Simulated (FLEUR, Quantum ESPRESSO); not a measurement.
A FLEUR input for a self-consistent single point of W₂C (P-3m1, 3 atoms in the cell) (DFT, LDA (Perdew-Zunger), all-electron FLAPW (FLEUR), scalar-relativistic valence):

Input of the input generator:

```
W2C
&input film=f /
5.8549267727 0.0000000791 0.0000000000
-2.9274634549 5.0705152829 0.0000000000
0.0000000000 0.0000000000 8.9222889851
1.0
1.0 1.0 1.0

3
74 0.3333333333 0.6666666667 0.7463300000
74 0.6666666667 0.3333333333 0.2536700000
6 0.0000000000 0.0000000000 0.0000000000

&comp jspins=1 /
&exco xctyp='pz' /
&kpt div1=12 div2=12 div3=7 gamma=t /
&end /
```

```xml
<?xml version="1.0" encoding="UTF-8" standalone="no"?>
<fleurInput fleurInputVersion="0.39">
   <comment>
      W2C                                                                                                 
   </comment>
   <calculationSetup>
      <cutoffs Kmax="4.5" Gmax="13.5" GmaxXC="13.5" numbands="0"/>
      <scfLoop itmax="60" minDistance="0.00001" maxIterBroyd="99" imix="Anderson" alpha="0.05" precondParam="0.0" spinf="2.0"/>
      <coreElectrons ctail="T" frcor="F" kcrel="0" coretail_lmax="0"/>
      <xcFunctional name="pz" relativisticCorrections="F"/>
      <magnetism jspins="1"/>
      <soc l_soc="F" theta="0.0" phi="0.0" spav="F"/>
      <expertModes spex="0" secvar="F"/>
      <geometryOptimization l_f="T" forcealpha="1.0" forcemix="BFGS" epsdisp="0.00001" epsforce="0.00001"/>
      <ldaU l_linMix="F" mixParam="0.05" spinf="1.0"/>
   </calculationSetup>
   <cell>
      <bzIntegration valenceElectrons="32.0" mode="hist" fermiSmearingEnergy="0.00367493">
         <kPointListSelection listName="default-1"/>
         <!-- k-points included here -->
         <xi:include xmlns:xi="http://www.w3.org/2001/XInclude" href="kpts.xml"> </xi:include>
      </bzIntegration>
      <!-- symmetry operations included here -->
      <xi:include xmlns:xi="http://www.w3.org/2001/XInclude" href="sym.xml"> </xi:include>
      <bulkLattice scale="1.0">
         <bravaisMatrix>
            <row-1>    5.8549267726999998     0.0000000791000000     0.0000000000000000</row-1>
            <row-2>   -2.9274634548999998     5.0705152828999998     0.0000000000000000</row-2>
            <row-3>    0.0000000000000000     0.0000000000000000     8.9222889850999998</row-3>
         </bravaisMatrix>
      </bulkLattice>
   </cell>
   <atomSpecies>
      <species name="Tungsten (W)" element="W" atomicNumber="74">
         <mtSphere radius="2.37" gridPoints="837" logIncrement="0.016"/>
         <atomicCutoffs lmax="10" lnonsphr="8"/>
         <electronConfig flipSpins="F">
            <coreConfig>(1s1/2) (2s1/2) (2p1/2) (2p3/2) (3s1/2) (3p1/2) (3p3/2) (4s1/2) (3d3/2) (3d5/2) (4p1/2) (4p3/2) (4d3/2) (4d5/2) (4f5/2) (4f7/2)</coreConfig>
            <valenceConfig>(5s1/2) (5p1/2) (5p3/2) (6s1/2) (5d3/2) (5d5/2)</valenceConfig>
            <stateOccupation state="(5d3/2)" spinUp="0.8" spinDown="0.8"/>
            <stateOccupation state="(5d5/2)" spinUp="1.2" spinDown="1.2"/>
         </electronConfig>
         <energyParameters s="6" p="6" d="5" f="5"/>
         <lo type="SCLO" l="0" n="5" eDeriv="0"/>
         <lo type="SCLO" l="1" n="5" eDeriv="0"/>
      </species>
      <species name="Carbon (C)" element="C" atomicNumber="6">
         <mtSphere radius="1.34" gridPoints="473" logIncrement="0.022"/>
         <atomicCutoffs lmax="6" lnonsphr="4"/>
         <electronConfig flipSpins="F">
            <coreConfig>(1s1/2)</coreConfig>
            <valenceConfig>(2s1/2) (2p1/2) (2p3/2)</valenceConfig>
            <stateOccupation state="(2p1/2)" spinUp="0.3333333333333" spinDown="0.3333333333333"/>
            <stateOccupation state="(2p3/2)" spinUp="0.6666666666667" spinDown="0.6666666666667"/>
         </electronConfig>
         <energyParameters s="2" p="2" d="3" f="4"/>
      </species>
   </atomSpecies>
   <atomGroups>
      <atomGroup species="Tungsten (W)">
         <relPos label="                   1">1.000/3.000 -1.000/3.000 -.2536700000</relPos>
         <relPos label="                   2">-1.000/3.000 1.000/3.000 .2536700000</relPos>
         <force calculate="T" relaxXYZ="TTT"/>
      </atomGroup>
      <atomGroup species="Carbon (C)">
         <relPos label="                   3">.0000000000 .0000000000 .0000000000</relPos>
         <force calculate="T" relaxXYZ="TTT"/>
      </atomGroup>
   </atomGroups>
   <output dos="F" band="F" slice="F">
      <checks vchk="F" cdinf="F"/>
      <bandDOS minEnergy="-.5*Htr" maxEnergy="0.5*Htr" sigma="0.015" storeEVData="T"/>
      <vacuumDOS vacdos="F" integ="F" star="F" nstars="0" locx1="0.0" locy1="0.0" locx2="0.0" locy2="0.0" nstm="0" tworkf="0.0"/>
      <unfoldingBand unfoldBand="F" supercellX="1" supercellY="1" supercellZ="1"/>
      <plotting iplot="0" polar="F">
         <plot TwoD="T" vec1="  1.0  0.0  0.0" vec2="  0.0  1.0  0.0" vec3="  0.0  0.0  1.0" zero="  0.0  0.0  0.0" file="plot"/>
      </plotting>
      <chargeDensitySlicing numkpt="0" minEigenval="0.0" maxEigenval="0.0" nnne="0" pallst="F"/>
      <specialOutput eonly="F"/>
      <magneticCircularDichroism mcd="F" energyLo="-10.0" energyUp="0.0"/>
   </output>
  <!-- We include the file relax.xml here to enable relaxations (see documentation) -->
  <xi:include xmlns:xi="http://www.w3.org/2001/XInclude" href="relax.xml"> <xi:fallback/> </xi:include>
</fleurInput>
```

Question: Translate this input to Quantum ESPRESSO.

Answer: This is the input that was run; spellings and numerical settings could be chosen otherwise.

```fortran
&control
 calculation = 'scf'
 prefix = 'run'
 outdir = './out'
 pseudo_dir = './'
 tprnfor = .true.
 tstress = .true.
/
&system
 ibrav = 0
 nat = 3
 ntyp = 2
 ecutwfc = 40
 ecutrho = 320
 occupations = 'smearing'
 smearing = 'fermi-dirac'
 degauss = 0.0073499
/
&electrons
 conv_thr = 1.0d-9
 mixing_beta = 0.5
/
ATOMIC_SPECIES
W    183.8400  w_lda_v1.2.uspp.F.UPF
C     12.0110  c_lda_v1.2.uspp.F.UPF
CELL_PARAMETERS angstrom
   3.098293820     0.000000000     0.000000000
  -1.549146910     2.683201156     0.000000000
   0.000000000     0.000000000     4.721472000
ATOMIC_POSITIONS crystal
W     0.333333333    0.666666667    0.746330000
W     0.666666667    0.333333333    0.253670000
C     0.000000000    0.000000000    0.000000000
K_POINTS automatic
12 12 7  0 0 0
```

Basis settings and potentials, where a program has them, do not carry over. This input uses DFT, LDA (PZ), plane waves, GBRV 1.5 ultrasoft (LDA) pseudopotentials. LDA parametrisations can differ slightly between programs.

The starting cell comes from a database of computed structures (which also holds hypothetical and non-ambient phases and stackings), without a prior relaxation at this level. Its lattice was rescaled by a random factor within 2.5 % of one.
